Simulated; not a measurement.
# How far to go with zone-centre phonons against the mesh: SrGa2 (P6/mmm, 3 atoms in the cell)

```yaml
crystal:
  lattice:
    - [4.32940, 0.00000, 0.00000]
    - [-2.16470, 3.74937, 0.00000]
    - [0.00000, 0.00000, 4.82454]
  atoms:
    - { symbol: Sr, position: [0.00000, 0.00000, 0.00000] }
    - { symbol: Ga, position: [0.33333, 0.66667, 0.50000] }
    - { symbol: Ga, position: [0.66667, 0.33333, 0.50000] }
```

Method of the run: LDA (PW92), default PAW files made with PBE (plane waves).

Base settings: basis.ecutwfc = 420 eV; kpoints.mp_grid.grid = 9 9 7; hamiltonian.xc = lda; hamiltonian.pseudopotentials = {kind: paw} (the program's default PAW files); scf.occupations.method = fermi_dirac; scf.occupations.width = 0.1 eV.

In this ladder: phonons.method = dfpt.

Frequencies are those of the unrelaxed cell, without the LO-TO term of polar crystals.

Only quantities that move along the ladder and can be compared are tabulated.

Core times come from one kind of shared machine, to one figure; runs under 30 s give none.

The starting cell comes from a database of computed structures (which also holds hypothetical and non-ambient phases and stackings), without a prior relaxation at this level. Its lattice was rescaled by up to half a per cent. In the base run, with a pressure of about -4 GPa the cell is away from its equilibrium volume at this level.

Steps (kpoints.mp_grid.grid): 3 3 2; 3 3 3; 4 4 3; 5 5 4; 6 6 4; 7 7 5; 8 8 7; 10 10 8; 13 13 10; 16 16 13; 20 20 16.

Question: What is the coarsest kpoints.mp_grid.grid that holds the lowest optical frequency within 2 cm⁻¹ of the last step, with all finer ones?

Answer: 10 10 8, at about 0.07 of the last step's time; the step before is off by 3.6 cm⁻¹.

Question: What is the coarsest kpoints.mp_grid.grid that holds the highest zone-centre frequency within 10 cm⁻¹ of the last step, with all finer ones?

Answer: 5 5 4; the step before is off by 13 cm⁻¹.

| kpoints.mp_grid.grid | highest zone-centre frequency (cm⁻¹) | lowest optical frequency (cm⁻¹) | core time / last (rough) |
|---|---|---|---|
| 3 3 2 | 192.9 | -32.3 | – |
| 3 3 3 | 195.6 | -23.9 | – |
| 4 4 3 | 219.4 | 44.5 | – |
| 5 5 4 | 212.9 | 61.6 | – |
| 6 6 4 | 207.3 | 63.5 | 0.02 |
| 7 7 5 | 209.5 | 62.6 | 0.02 |
| 8 8 7 | 210.3 | 67.1 | 0.04 |
| 10 10 8 | 208.9 | 71.6 | 0.07 |
| 13 13 10 | 206.0 | 70.8 | 0.1 |
| 16 16 13 | 205.8 | 70.8 | 0.3 |
| 20 20 16 | 206.7 | 70.7 | 1 |

Keys are those of the program.
